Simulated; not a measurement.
We consider TmAu2 (I4/mmm, No. 139), described by PBEsol (PAW).

Numerical settings: plane-wave cutoff 500 eV, 22×22×22 k mesh, Fermi–Dirac smearing 0.1 eV, spin-polarised start, scalar-relativistic PAW data made under PBE.

Cell (relaxed at this level):

```
Au2Tm
1.0
   -1.83374     1.83374     4.49288
    1.83374    -1.83374     4.49288
    1.83374     1.83374    -4.49288
Tm Au
1 2
Direct
  0.00000   0.00000   0.00000
  0.66695   0.66695   0.00000
  0.33305   0.33305   0.00000
```

**Question.** Give the computed magnetic moment (largest site, within a sphere).

**Answer.** 
- magnetic moment (largest site, within a sphere): 1.44 μB

The run finds no gap.

Note: the magnetic order was assumed, not searched for or taken from measurement; the 4f shell is treated without U or exact exchange, so its levels and filling can be wrong.

Moments are spin moments.

Spin–orbit coupling is not included; it can shift volumes and moduli of such heavy elements.

The result took roughly 30 core-minutes.
